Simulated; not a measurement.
LaC₂ (I4/mmm, No. 139), treated with PBE-D3(BJ) (plane waves, PAW).

Run with plane-wave cutoff 500 eV, scalar-relativistic PAW data made under PBE.

Computed at the level's own relaxed cell.

**Question.** Predict the equilibrium volume per atom, equilibrium lattice constant a and lattice parameter c.

**Answer.** 
- equilibrium volume per atom = 16.69 Å³/atom
- equilibrium lattice constant a = 3.913 Å
- lattice parameter c = 6.541 Å

Spin–orbit coupling is not included.

Computed values are for the static lattice.

Cost on a shared machine: around 110 core-seconds (rough).

The program is a quantum-chemistry and plane-wave code.
